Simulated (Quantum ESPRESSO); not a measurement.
Quantum ESPRESSO is run on SrCd₄Pt₂ (P4_2/mnm, 14 atoms in the cell), and the run fails. The aim is a self-consistent single point with DFT, PBEsol, plane waves, GBRV 1.5 ultrasoft (PBESOL) pseudopotentials.

Cell that was meant: a = 8.2873 Å, b = 8.2873 Å, c = 4.4960 Å, α = 90.00°, β = 90.00°, γ = 90.00°.

Part of the input:

```fortran
   occupations = 'smearing',
   smearing = 'fermi-dirac',
   degauss = 0.0073499,
   input_dft = 'tb09',
/
&ELECTRONS
   conv_thr = 1.0e-11,
```

The program printed (abridged):

```
 %%%%%%%%%%%%%%%%%%%%%%%%%%%%%%%%%%%%%%%%%%%%%%%%%%%%%%%%%%%%%%%%%%%%%%%%%%%%%%
     Error in routine set_dft_from_name (2):
     libxc needed for this functional
 %%%%%%%%%%%%%%%%%%%%%%%%%%%%%%%%%%%%%%%%%%%%%%%%%%%%%%%%%%%%%%%%%%%%%%%%%%%%%%

     stopping ...
```

Problem. Read the log: what does the program object to, and what is the fix?

Solution. The fault is a functional that needs a library missing from this build. The functional is available through Libxc alone, and this build has none. To fix it, remove the `input_dft` line, so that the code takes PBEsol from the pseudopotentials. A build with Libxc would know the name, but wouldn't give the PBEsol run that was meant. The program stopped before any SCF iteration.

The sound input it was made from differs as follows (other fixes are possible):
```diff
-   input_dft = 'tb09',
```

With that input, the run converged in 15 iterations: free energy E − TS -25832.6506 eV; Fermi level (on the code's own zero) 12.20 eV; pressure -2.90 GPa; largest force (vector length) 0.066 eV/Å (DFT, PBEsol, plane waves, GBRV 1.5 ultrasoft (PBESOL) pseudopotentials).

On the sound input: the starting cell comes from a database of computed structures (which also holds hypothetical and non-ambient phases and stackings), without a prior relaxation at this level. Spin polarisation is off.
